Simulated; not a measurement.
A computed series for Ru: response to strain

Base system: Ru in the hcp (Mg type) structure (space group P6_3/mmc, No. 194; a = 2.676 Å, c = 4.224 Å; relaxed with 0.1 eV smearing). Axes: x lies along a and z along c of the hexagonal cell.

Strains are applied to the cell and any free atomic positions relax.

Method: LDA, scalar-relativistic without spin-orbit coupling.

Candidates:
(a) tensor shear ε_xz = +0.57 %
(b) tensor shear ε_xz = +2.00 %
(c) tensor shear ε_xz = +0.29 %
(d) tensor shear ε_xz = +1.71 %
(e) tensor shear ε_xz = +1.14 %

Notes on the quantities. energy relative to the base: free energy F.

Order them by energy relative to the base, highest first.

(b) tensor shear ε_xz = +2.00 % (+14 meV/atom), (d) tensor shear ε_xz = +1.71 % (+10 meV/atom), (e) tensor shear ε_xz = +1.14 % (+4.5 meV/atom), (a) tensor shear ε_xz = +0.57 % (+1.1 meV/atom), (c) tensor shear ε_xz = +0.29 % (+0.3 meV/atom)

Stability against distortions was not tested. The final runs are not spin-polarised.
